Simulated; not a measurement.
Consider SnS in the GeS type structure (space group Pnma, No. 62).

```
SnS
1.0
   11.15548     0.00000     0.00000
    0.00000     3.99991     0.00000
    0.00000     0.00000     4.26082
Sn S
4 4
Direct
  0.61842   0.75000   0.61176
  0.88158   0.25000   0.11176
  0.38158   0.25000   0.38824
  0.11842   0.75000   0.88824
  0.35287   0.75000   0.97526
  0.14713   0.25000   0.47526
  0.64713   0.25000   0.02474
  0.85287   0.75000   0.52474
```

Cartesian axes are those of the cell as printed.

Level of theory: PBE-D3(BJ) (PAW, no spin-orbit coupling), earlier PAW set.

Base values:

- Band gap = 0.70 eV
- Gap character = indirect, Γ–Z (83 % along) → Y–Γ (33 % along)

The change: tensile biaxial strain of 0.84 % in the plane normal to [001], as in epitaxy on a mismatched substrate; the out-of-plane cell vector and the atoms relax.

Q: What does the calculation give for the ratio −ε⊥/ε∥ after the change?

A: The ratio −ε⊥/ε∥ amounts to 1.25.

Q: Predict the new band gap.

A: The band gap rises by 0.036 eV, from 0.70 eV to 0.73 eV.

Q: Estimate the effect on the gap character.

A: The gap character goes from indirect, Γ–Z (83 % along) → Y–Γ (33 % along) to indirect, Γ–Z (83 % along) → Γ.

No phonon test of stability was made.
